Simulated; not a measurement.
A frame of ab initio MD of a melt of Al58O87H2 on monolayer 1H MoS2 (0001) on one leg of its quench (2175 K at the leg's start), 554 fs into this leg, kinetic temperature 1819 K, at a set volume with crystal atoms held. The leg lasts 0.6 ps and starts with fresh velocities, so the frame isn't in equilibrium. It is a model cell: composition and starting density were chosen by hand.

```xyz
195
Lattice="12.7386 0.0000 0.0000 0.0000 11.0320 0.0000 0.0000 0.0000 19.4453" Properties=species:S:1:pos:R:3 pbc="T T T"
Mo     0.0000     1.8390     1.8630
Mo     1.5920     4.5970     1.8630
Mo     0.0000     7.3550     1.8630
Mo     1.5920    10.1130     1.8630
Mo     3.1850     1.8390     1.8630
Mo     4.7770     4.5970     1.8630
Mo     3.1850     7.3550     1.8630
Mo     4.7770    10.1130     1.8630
Mo     6.3690     1.8390     1.8630
Mo     7.9620     4.5970     1.8630
Mo     6.3690     7.3550     1.8630
Mo     7.9620    10.1130     1.8630
Mo     9.5540     1.8390     1.8630
Mo    11.1460     4.5970     1.8630
Mo     9.5540     7.3550     1.8630
Mo    11.1460    10.1130     1.8630
S      1.5920     0.9190     0.3000
S      0.0000     3.6770     0.3000
S      1.5920     6.4350     0.3000
S      0.0000     9.1930     0.3000
S      4.7770     0.9190     0.3000
S      3.1850     3.6770     0.3000
S      4.7770     6.4350     0.3000
S      3.1850     9.1930     0.3000
S      7.9620     0.9190     0.3000
S      6.3690     3.6770     0.3000
S      7.9620     6.4350     0.3000
S      6.3690     9.1930     0.3000
S     11.1460     0.9190     0.3000
S      9.5540     3.6770     0.3000
S     11.1460     6.4350     0.3000
S      9.5540     9.1930     0.3000
S      1.5920     0.9190     3.4250
S      0.0000     3.6770     3.4250
S      1.5920     6.4350     3.4250
S      0.0000     9.1930     3.4250
S      4.7770     0.9190     3.4250
S      3.1850     3.6770     3.4250
S      4.7770     6.4350     3.4250
S      3.1850     9.1930     3.4250
S      7.9620     0.9190     3.4250
S      6.3690     3.6770     3.4250
S      7.9620     6.4350     3.4250
S      6.3690     9.1930     3.4250
S     11.1460     0.9190     3.4250
S      9.5540     3.6770     3.4250
S     11.1460     6.4350     3.4250
S      9.5540     9.1930     3.4250
Al     4.4546     4.9450    13.1907
Al     2.6642     5.8589    15.9698
Al     6.1048     1.8826     5.5873
Al    10.4855     8.4002    16.4934
Al    11.1494     2.3949     9.1252
Al     1.4136     8.3590    15.3868
Al     9.0304     9.9983     8.6969
Al     3.8462     1.2952    10.0856
Al     8.0389     1.1660    14.2697
Al     6.3758     1.8575    10.0357
Al    10.3466     7.4347     8.0548
Al     9.5915     4.9324     7.3786
Al     9.3705     6.1077    15.1007
Al     6.6705     3.9030    14.6674
Al     8.6857     2.0013     8.0527
Al    12.3017     5.6752     9.5149
Al     5.5946    10.0202    12.1185
Al    11.3444     4.1912    13.5751
Al     6.6890     6.5087     7.7806
Al    12.7051     0.4249    15.0169
Al     3.0518     3.3857     6.2826
Al    11.9933     1.9570    11.8690
Al     8.8020     8.7837    11.5952
Al     1.3922     5.8194    12.8981
Al     9.2688     3.2396    15.9739
Al     1.7550     3.3857    15.0704
Al    11.9720     7.5946    13.4768
Al     8.1029     5.8497     9.8634
Al     4.8687     7.7194    14.6144
Al     7.3149     8.9595    14.6420
Al     2.1711     5.8476     9.8439
Al     2.9606    -0.9568    13.7685
Al     1.6669     6.2209     6.6128
Al     2.8255     8.8364    11.0932
Al    12.3318     8.9165     6.1286
Al     4.3864     6.0536     6.4058
Al     9.3427     3.4735    11.0984
Al     1.8335     2.9437    11.5402
Al     4.7314     4.1839     8.6897
Al    11.2687     5.0876    16.7861
Al     2.4334     8.6789     7.5948
Al     1.2218     3.7134     8.7832
Al    11.4672     8.9493    10.6167
Al    10.5509    -0.7428    13.5735
Al     7.3444     5.7182    12.4335
Al    11.9438     2.3844    16.3962
Al     1.2533     0.8385     7.3081
Al     4.1687     2.1767    13.1034
Al     5.2919    -0.0133    15.5247
Al     0.9229    -0.0394    10.4172
Al     4.5940     6.5566    10.6747
Al     4.2522     3.1951    16.1147
Al    11.5090     5.9813     6.0661
Al     6.1137     9.2467     6.8620
Al     6.1824     8.9150     9.4973
Al     4.3073    -0.0880     7.3200
Al    10.0200     0.5421    16.4930
Al    11.2933    -0.0288     8.0401
O      5.4103     5.0330     7.4485
O      7.8158     4.6169    11.1317
O      1.3566    10.2449    15.0051
O      8.7956     7.8888    15.7435
O      3.0237     3.6648     8.1340
O      5.6566     8.6506    13.3032
O      5.5758     3.5354    13.0597
O     11.2876     6.9986    16.8372
O      8.0357     7.1131    11.6671
O      5.6807     4.0209    16.1172
O      8.5067     7.6790     8.3881
O      4.8447     8.9396    10.6225
O      3.2513     1.8550    11.5632
O     10.5810     2.5061    10.6833
O      7.2382    -1.4746    10.8953
O      4.0529     5.6129     9.5076
O      8.0976     5.2151     8.2285
O      5.9579    -0.1056     6.1773
O      1.0111     8.1485     6.5323
O      7.2879     2.1044     6.9523
O      4.7630     9.0527     7.7807
O     11.0801     5.8259     7.9399
O      6.2399     7.1410     9.4747
O     10.9640     8.3400    12.1544
O      9.4152     4.8146    16.5838
O      5.8759     7.1337     6.2004
O      3.6064    10.0809    12.2309
O      3.2106     7.0456     7.0226
O      3.0725     8.6170    14.6331
O      0.9406     9.5446    11.4858
O     11.0810     7.8261     6.0348
O      2.1584     4.0610    10.2891
O      6.9801    -0.3356    14.7186
O      2.6537    10.3930     7.0868
O      2.7543     4.6419    12.5279
O      0.3421     5.4837     5.8066
O      4.1044     6.0044    14.6828
O      0.8819     7.4773    13.5389
O      0.5459     5.8713    10.9774
O     11.5742     9.0729    14.6476
O      0.8438     1.3815    11.3293
O     -0.4658     1.5540     7.9959
O      4.6470     2.6139     5.9534
O     10.2785     9.3375     7.5963
O      3.1359     6.9179    11.6437
O      9.9640     3.3415     7.9623
O      3.0280     5.0224     5.8043
O     11.7329     0.4107    16.4869
O      8.0686     1.9856     9.7511
O      7.7355     2.6392    15.2686
O     10.4305     5.4404    10.3016
O     12.4343     3.5600     9.5527
O      8.7208     9.4643    13.2416
O     11.0196     6.0909    14.2487
O     12.6094    10.6760     6.3934
O      4.7917     1.5241    16.6696
O     11.8890    10.6659     9.8470
O     12.6924     3.2934    12.6898
O     12.3484     3.8290    17.4728
O      9.9171     2.0682    17.2330
O      1.0625     5.7095     8.3592
O      5.4602     0.8429    11.9161
O      0.8264     1.9160    15.4300
O      5.2383     0.7173     8.9852
O      1.1664     5.0500    14.5810
O      4.2735     0.5808    14.0072
O      7.6746     5.6879    14.2041
O     11.6509     0.7321    13.3649
O     10.0479     9.7970    17.4076
O      4.9501     2.8441    10.0266
O      3.1952     2.9729    14.1509
O      8.2053     1.7800    12.7283
O      5.5859     5.8193    11.8690
O      1.4870     2.4878     6.4925
O     11.6585     7.7962     9.1681
O      9.8087     0.6907     8.4389
O      9.9401     9.8202    10.5276
O      2.7577     4.2747    16.5514
O      5.8207     8.8893    15.6834
O      7.3260     9.7792     8.1820
O      2.1756     7.4135    16.6416
O      9.4410     0.5860    14.8535
O     10.6755     3.2380    15.1725
O      1.9775     0.7966     9.1673
O      9.9548     5.1993     5.7472
O      9.7587     3.9707    12.7457
O      2.4297     8.2624     9.4703
H     10.2807     6.1128    10.9477
H      7.3880     1.5956    12.2827
```

Computed with PBE, scalar-relativistic without spin-orbit coupling (plane waves to 420 eV, PAW). Sampling: the zone centre alone; Fermi-Dirac width 0.1 eV; no spin polarisation.

Question: List the forces that the calculation returns.

Answer: 
| atom | Fx | Fy | Fz |
|---|---|---|---|
| Mo1 | -0.01 | 0.11 | 0.18 |
| Mo2 | -0.14 | -0.05 | 0.30 |
| Mo3 | 0.12 | -0.18 | 0.03 |
| Mo4 | 0.18 | -0.01 | 0.10 |
| Mo5 | 0.02 | 0.06 | -0.03 |
| Mo6 | -0.13 | -0.15 | 0.12 |
| Mo7 | -0.12 | -0.01 | -0.09 |
| Mo8 | 0.09 | -0.06 | 0.09 |
| Mo9 | -0.02 | -0.08 | -0.44 |
| Mo10 | 0.16 | -0.07 | 0.09 |
| Mo11 | 0.11 | -0.04 | 0.06 |
| Mo12 | 0.04 | -0.23 | 0.05 |
| Mo13 | 0.08 | 0.11 | -0.15 |
| Mo14 | 0.13 | -0.24 | 0.16 |
| Mo15 | -0.15 | 0.06 | 0.32 |
| Mo16 | -0.27 | -0.10 | 0.01 |
| S17 | 0.02 | 0.00 | -0.07 |
| S18 | 0.39 | -0.11 | 1.68 |
| S19 | 0.01 | 0.00 | 0.03 |
| S20 | -0.01 | 0.06 | -0.01 |
| S21 | 0.03 | -0.01 | 0.05 |
| S22 | 0.07 | -0.04 | 0.05 |
| S23 | -0.01 | 0.02 | -0.01 |
| S24 | 0.00 | 0.04 | -0.05 |
| S25 | -0.05 | 0.01 | -0.03 |
| S26 | 0.00 | 0.01 | -0.07 |
| S27 | -0.03 | 0.04 | -0.08 |
| S28 | 0.00 | 0.03 | -0.06 |
| S29 | 0.04 | -0.08 | 0.23 |
| S30 | -0.08 | 0.07 | 0.20 |
| S31 | 0.01 | -0.16 | 0.22 |
| S32 | -0.15 | -0.13 | 0.64 |
| S33 | -0.04 | 0.03 | -0.03 |
| S34 | -0.01 | -0.11 | 0.01 |
| S35 | 0.11 | 0.13 | -0.37 |
| S36 | -0.14 | -0.05 | 0.15 |
| S37 | 0.10 | -0.01 | -0.04 |
| S38 | -0.23 | -0.33 | -0.67 |
| S39 | -0.06 | -0.01 | -0.07 |
| S40 | 0.00 | 0.01 | 0.02 |
| S41 | -0.14 | 0.16 | 0.36 |
| S42 | 0.18 | -0.23 | 0.42 |
| S43 | 0.01 | 0.07 | 0.00 |
| S44 | 0.06 | -0.11 | 0.00 |
| S45 | 0.00 | 0.08 | 0.05 |
| S46 | 0.03 | -0.12 | -0.15 |
| S47 | 0.13 | -0.10 | -0.67 |
| S48 | -0.05 | 0.04 | 0.03 |
| Al49 | -1.87 | 1.27 | -1.87 |
| Al50 | -0.47 | 1.86 | -1.34 |
| Al51 | 1.95 | -1.88 | 1.99 |
| Al52 | -2.40 | 2.43 | -1.31 |
| Al53 | 1.94 | 1.07 | -4.72 |
| Al54 | 1.53 | 1.53 | -1.64 |
| Al55 | -0.33 | -1.66 | 1.20 |
| Al56 | 0.85 | -0.24 | -1.67 |
| Al57 | -2.86 | -1.37 | 0.52 |
| Al58 | -0.92 | -2.33 | 0.46 |
| Al59 | -0.55 | 4.65 | -0.85 |
| Al60 | 0.06 | -1.82 | -0.31 |
| Al61 | -2.27 | 2.06 | 0.68 |
| Al62 | -0.72 | 0.86 | 0.55 |
| Al63 | -2.13 | 1.29 | -1.18 |
| Al64 | -3.30 | 1.01 | 0.09 |
| Al65 | -0.81 | -0.72 | -2.41 |
| Al66 | -2.14 | 0.06 | 0.03 |
| Al67 | 0.43 | -0.62 | -0.86 |
| Al68 | 1.80 | -2.67 | -1.51 |
| Al69 | -0.36 | -2.22 | 1.10 |
| Al70 | -1.23 | -1.79 | 0.72 |
| Al71 | -1.88 | 0.94 | -0.10 |
| Al72 | 1.79 | 0.12 | -1.82 |
| Al73 | -3.23 | -2.70 | 2.96 |
| Al74 | -0.17 | 1.20 | -0.03 |
| Al75 | -4.31 | 1.57 | 0.61 |
| Al76 | 0.68 | 3.09 | 1.36 |
| Al77 | -2.22 | 2.34 | 0.18 |
| Al78 | 1.48 | 0.17 | -0.39 |
| Al79 | 1.43 | 1.66 | 2.55 |
| Al80 | -0.80 | 2.56 | 1.96 |
| Al81 | -0.35 | 0.04 | -0.87 |
| Al82 | 0.44 | -1.14 | 0.26 |
| Al83 | -0.07 | 3.01 | -0.38 |
| Al84 | 1.61 | -0.40 | -1.38 |
| Al85 | -3.88 | 2.53 | 3.02 |
| Al86 | 0.11 | 0.96 | 1.24 |
| Al87 | -4.03 | -2.45 | 2.82 |
| Al88 | 0.16 | 2.13 | 1.33 |
| Al89 | 1.23 | -1.56 | 1.42 |
| Al90 | 3.02 | -1.16 | -2.22 |
| Al91 | 2.32 | 1.08 | -2.85 |
| Al92 | -2.03 | -1.09 | 0.89 |
| Al93 | -0.56 | 0.96 | -0.27 |
| Al94 | -0.82 | 0.53 | 1.81 |
| Al95 | -1.61 | 0.41 | -0.68 |
| Al96 | 3.80 | -4.41 | -2.96 |
| Al97 | -0.02 | 1.46 | -0.36 |
| Al98 | -1.40 | -1.95 | -1.04 |
| Al99 | 2.49 | 5.06 | 2.63 |
| Al100 | -0.59 | -2.65 | 1.35 |
| Al101 | -1.36 | 1.22 | -1.31 |
| Al102 | 3.18 | 0.48 | -2.61 |
| Al103 | 0.67 | 1.75 | 1.24 |
| Al104 | 3.08 | -0.45 | 1.20 |
| Al105 | -0.77 | -4.58 | 2.30 |
| Al106 | 3.91 | -2.19 | -1.53 |
| O107 | 2.47 | 1.33 | -1.24 |
| O108 | 0.97 | -1.47 | -1.82 |
| O109 | -0.56 | 0.09 | -0.89 |
| O110 | 0.67 | -1.39 | -1.77 |
| O111 | 0.79 | -0.56 | -1.38 |
| O112 | 1.63 | -0.63 | 0.04 |
| O113 | 0.12 | -0.25 | 2.61 |
| O114 | 1.10 | -4.02 | 0.00 |
| O115 | 1.99 | -0.16 | -1.48 |
| O116 | 1.38 | 1.74 | -1.72 |
| O117 | 1.58 | -2.43 | 0.63 |
| O118 | -1.22 | -0.45 | 0.24 |
| O119 | -1.57 | 1.45 | 2.49 |
| O120 | 2.44 | -3.60 | 2.25 |
| O121 | -0.28 | 0.36 | 0.25 |
| O122 | -2.48 | -1.71 | -2.24 |
| O123 | -2.00 | 0.16 | 0.02 |
| O124 | -2.72 | 0.11 | 0.10 |
| O125 | 2.92 | -1.61 | 1.64 |
| O126 | 1.00 | 0.23 | -0.41 |
| O127 | -1.71 | 1.66 | 1.63 |
| O128 | 0.09 | -1.13 | -0.88 |
| O129 | 0.54 | -2.81 | -1.19 |
| O130 | 0.57 | -1.01 | 1.51 |
| O131 | 0.63 | 3.38 | -0.83 |
| O132 | 1.73 | 1.52 | 1.88 |
| O133 | -1.50 | -1.01 | -1.90 |
| O134 | -2.35 | 2.88 | 1.33 |
| O135 | 2.54 | -1.53 | -0.15 |
| O136 | 1.43 | 0.09 | -1.11 |
| O137 | -0.60 | -3.69 | 0.29 |
| O138 | -1.42 | -0.61 | -1.29 |
| O139 | -0.68 | 3.96 | 0.39 |
| O140 | -0.40 | 1.71 | -0.37 |
| O141 | -0.09 | -0.34 | 0.27 |
| O142 | 0.25 | -0.27 | -0.10 |
| O143 | 0.55 | 0.84 | -0.09 |
| O144 | 1.83 | -0.93 | 1.06 |
| O145 | 0.89 | 0.97 | 1.08 |
| O146 | -1.09 | -0.08 | 0.13 |
| O147 | -1.59 | 2.57 | 1.34 |
| O148 | -0.59 | -1.21 | 0.74 |
| O149 | -2.08 | 0.08 | 0.71 |
| O150 | 0.40 | 2.71 | 1.60 |
| O151 | -1.27 | 1.63 | -0.86 |
| O152 | -0.28 | -2.74 | 1.60 |
| O153 | 0.14 | 1.41 | -0.15 |
| O154 | 2.38 | 2.56 | -1.59 |
| O155 | -0.41 | 1.41 | 0.42 |
| O156 | 0.82 | 0.32 | -0.32 |
| O157 | -0.92 | -1.41 | -1.04 |
| O158 | -0.06 | 2.11 | -0.76 |
| O159 | 1.41 | 0.22 | 0.99 |
| O160 | 0.04 | -1.12 | -0.76 |
| O161 | -0.38 | -0.44 | 2.10 |
| O162 | -0.16 | -1.24 | -2.00 |
| O163 | 3.00 | 0.37 | -1.13 |
| O164 | 0.16 | 1.85 | 1.03 |
| O165 | -1.38 | 0.20 | -3.61 |
| O166 | -0.44 | 1.44 | -0.81 |
| O167 | 0.62 | -1.28 | 1.19 |
| O168 | 2.34 | 0.54 | -2.21 |
| O169 | -1.14 | 2.07 | 0.38 |
| O170 | -2.21 | -1.31 | -0.81 |
| O171 | 0.18 | -0.35 | 0.84 |
| O172 | -0.40 | -2.07 | 2.90 |
| O173 | -0.23 | -2.01 | 0.28 |
| O174 | 0.31 | -0.85 | -0.24 |
| O175 | -0.24 | 1.83 | -1.94 |
| O176 | 0.66 | 2.92 | -1.55 |
| O177 | -1.23 | 1.19 | 4.44 |
| O178 | 0.78 | 0.83 | -1.59 |
| O179 | 0.30 | -0.82 | 2.99 |
| O180 | 1.04 | -1.41 | 0.68 |
| O181 | 0.74 | -0.31 | 2.95 |
| O182 | -1.99 | 0.65 | -0.21 |
| O183 | -4.34 | -1.63 | -0.86 |
| O184 | 0.56 | -3.24 | -0.69 |
| O185 | -1.31 | -0.93 | 1.36 |
| O186 | -1.32 | -0.31 | -0.19 |
| O187 | -0.90 | -1.72 | -0.45 |
| O188 | 3.71 | -2.12 | 0.84 |
| O189 | 6.66 | 0.43 | -3.44 |
| O190 | 1.59 | -0.05 | -0.01 |
| O191 | 0.02 | 0.27 | -0.05 |
| O192 | 1.94 | 0.38 | 0.41 |
| O193 | -0.78 | -0.16 | -2.69 |
| H194 | 0.03 | 0.92 | 1.56 |
| H195 | -1.40 | -0.57 | -0.94 |
(forces in eV/Å)
